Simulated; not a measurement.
## Effect of two layers a cell, second shifted by [1/3, 1/3], start P6_3/mmc on C

Base system: C in the graphite type structure (space group P6_3/mmc, No. 194; a = 2.465 Å, c = 6.729 Å).

The layers are then stacked afresh (two layers a cell, second shifted by [1/3, 1/3], start P6_3/mmc, shifts in units of the in-plane vectors) and relaxed. This is the AB (Bernal) stacking that graphite already has, so the result is the base structure again and says nothing about other stackings.

The values are results of plane-wave PAW DFT at the PBE-D3(BJ) level (unnamed code 420 eV), no spin-orbit coupling, not measurements. Γ-centred 15×15×5 mesh, Fermi–Dirac width 0.05 eV.

The volume per atom is still 8.85 Å³ and the lattice parameter a remains 2.465 Å. The c/a ratio stays 2.730 and the shortest interatomic distance remains 1.423 Å. The energy is the same and the band gap stays zero. The gap between layers comes out as 3.36 Å and the layer repeat distance comes out as 3.36 Å.

Relaxations can't break the symmetry they start with, and stability was not tested. The gap is zero because graphite is a semimetal: its valence and conduction bands overlap slightly.
